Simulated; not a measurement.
The parent structure is YN in the rock salt structure (space group Fm-3m, No. 225; a = 4.906 Å). Axes: x, y, z lie along the cube axes.

Level of theory: PBE, PAW, cutoff 420 eV, spin-orbit coupling left out.

Modification: uniaxial strain ε_zz = +2.50 %, all other strain components held at zero; the atoms relax in the strained cell.

Task: Predict the stress tensor and what it implies for the stiffness.

Result: Stress of the strained cell less that of the base (GPa, compression positive):
```
  -1.95    0.00    0.00
   0.00   -1.95    0.00
   0.00    0.00   -6.71
```

Then −Δσ_ii/ε with ε = 0.0250 gives secant stiffness values (nonlinear terms included at this strain): C33 ≈ 268 GPa, C13 ≈ 78 GPa and C23 ≈ 78 GPa.

As a check, the harmonic strain energy −½ V₀ Δσ:ε is 7.7 meV/atom; the computed energy rise is 8.2 meV/atom.

No phonon test of stability was made.
